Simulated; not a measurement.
**Response to strain in ZnSnO3**

The reference is ZnSnO3 (space group R3c, No. 161).

```
ZnSnO3
1.0
    2.67093     1.54206     4.73637
   -2.67093     1.54206     4.73637
    0.00000    -3.08412     4.73637
Zn Sn O
2 2 6
Direct
  0.29384   0.29384   0.29384
  0.79384   0.79384   0.79384
  0.01219   0.01219   0.01219
  0.51219   0.51219   0.51219
  0.72364   0.11706   0.40357
  0.40357   0.72364   0.11706
  0.11706   0.40357   0.72364
  0.90357   0.61706   0.22364
  0.22364   0.90357   0.61706
  0.61706   0.22364   0.90357
```

Cartesian axes are those of the cell as printed.

Strains are applied to the cell and any free atomic positions relax; under biaxial strain the out-of-plane vector relaxes too; under stress the whole cell relaxes.

Calculations: PBE (plane waves to 420 eV, PAW, without spin-orbit coupling), earlier PAW set.

Notes on the quantities. energy relative to the base: free energy F.

| variant | energy relative to the base | band gap | volume per atom |
|---|---|---|---|
| base | 0 meV/atom | 1.10 eV | 11.70 Å³ |
| biaxial strain −4.43 %, plane normal [001], relaxed out of plane | +49 meV/atom | 1.19 eV | 11.15 Å³ |
| biaxial strain −1.77 %, plane normal [001], relaxed out of plane | ? | 1.17 eV | 11.48 Å³ |
| biaxial strain −1.52 %, plane normal [001], relaxed out of plane | +5.6 meV/atom | 1.16 eV | 11.51 Å³ |
| biaxial strain −0.96 %, plane normal [001], relaxed out of plane | ? | 1.14 eV | 11.58 Å³ |
| uniaxial stress, 0.5 GPa compression along z | 0.0 meV/atom | 1.11 eV | 11.69 Å³ |
| uniaxial stress, 0.5 GPa tension along z | +0.1 meV/atom | ? | 11.72 Å³ |

Task: Complete the table.

Result: 
- biaxial strain −1.77 %, plane normal [001], relaxed out of plane, energy relative to the base: +7.6 meV/atom
- biaxial strain −0.96 %, plane normal [001], relaxed out of plane, energy relative to the base: +2.2 meV/atom
- uniaxial stress, 0.5 GPa tension along z, band gap: 1.09 eV

Stability under load was not tested beyond the relaxation.

The program is an electronic-structure code.
